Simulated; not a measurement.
This concerns the surface energy of the HfO2(101) slab, the mean of its two faces. Reaction: 16 HfO2 (P4₂/nmc) → cell A.

Cell A: a slab of HfO2 (P4₂/nmc) cut along (101), 48 atoms, rectangular cell of 6.38 × 3.60 Å (23.0 Å²), symmetry P2₁/m, 22.4 Å thick under 16 Å of vacuum, in-plane vectors held at the crystal's; planes from bottom to top: (O2 | Hf2 | O2) × 8; all atoms within 0.5 Å of the crystal's sites, so no reconstruction; spin state with PBE: run without spin, k-point mesh 4×6×1.
```
CELL_PARAMETERS angstrom
      6.38001     0.00000     0.00000
      0.00000     3.60443     0.00000
      0.00000     0.00000    38.61966
ATOMIC_POSITIONS crystal
  O  0.49496 0.50000 0.20994
  O  0.93374 0.00000 0.21515
  Hf 0.79058 0.50000 0.23100
  Hf 0.31038 0.00000 0.23462
  O  0.82801 0.50000 0.28498
  O  0.16852 0.50000 0.24847
  O  0.59993 0.00000 0.25625
  O  0.26006 0.00000 0.29205
  Hf 0.12174 0.50000 0.30699
  Hf 0.63076 0.00000 0.30936
  O  0.15659 0.50000 0.36122
  O  0.49413 0.50000 0.32361
  O  0.92500 0.00000 0.33135
  O  0.58352 0.00000 0.36986
  Hf 0.44771 0.50000 0.38438
  Hf 0.95269 0.00000 0.38517
  O  0.47920 0.50000 0.43803
  O  0.81985 0.50000 0.39987
  O  0.24417 0.00000 0.40828
  O  0.90370 0.00000 0.44659
  Hf 0.77062 0.50000 0.46131
  Hf 0.27303 0.00000 0.46185
  O  0.79989 0.50000 0.51485
  O  0.14034 0.50000 0.47658
  O  0.56428 0.00000 0.48515
  O  0.22383 0.00000 0.52342
  Hf 0.09114 0.50000 0.53815
  Hf 0.59355 0.00000 0.53869
  O  0.12000 0.50000 0.59172
  O  0.46047 0.50000 0.55341
  O  0.88497 0.00000 0.56197
  O  0.54432 0.00000 0.60013
  Hf 0.41148 0.50000 0.61483
  Hf 0.91646 0.00000 0.61562
  O  0.43917 0.50000 0.66865
  O  0.78065 0.50000 0.63014
  O  0.20758 0.00000 0.63878
  O  0.87004 0.00000 0.67639
  Hf 0.73341 0.50000 0.69064
  Hf 0.24243 0.00000 0.69301
  O  0.76424 0.50000 0.74375
  O  0.10411 0.50000 0.70795
  O  0.53616 0.00000 0.71502
  O  0.19565 0.00000 0.75153
  Hf 0.05379 0.50000 0.76538
  Hf 0.57359 0.00000 0.76900
  O  0.43043 0.50000 0.78485
  O  0.86921 0.00000 0.79006
```

Reference: HfO2 (P4₂/nmc), 6 atoms in the cell, a perfect crystal on lattice vectors that match the other cells', k-point mesh 4×6×7 on the run's own vectors.

Computed with an electronic-structure code (plane waves, PAW), the program's default PAW set, cutoff 420 eV, 500 eV for r2SCAN. The structures are at rest with PBE, within the held lattices; other levels are single points on them. Neutral cells; Fermi-Dirac smearing of at most 0.05 eV in the solids, energies taken to zero width. The lattices are those relaxed with PBE, so at other levels the solids can be strained, which adds to the spread. Larger cells are relaxed from a start prepared with the learned potential CHGNet, on a coarser mesh till forces fall under 0.03 eV/Å, which some starts already meet. A dispersion term (D3(BJ), or D4 for r2SCAN) was computed beside these levels and is taken off wherever the name lacks it. Static lattices, no vibrational contributions. No structure search was made; lower ones may exist. Spin-orbit coupling is left out. Values are for these cell sizes.

Task: Estimate the value that PBE returns for this input.

Result: 1.12 J/m², for 16 HfO2 (P4₂/nmc) → cell A.

Task: List the value at the remaining levels and say how far they part.

Result: 
```csv
Functional,value (J/m²),less PBE
r2SCAN,1.40,0.28
```

The levels span 0.28 J/m², from PBE (1.12) to r2SCAN (1.40).

The program is a first-principles code.
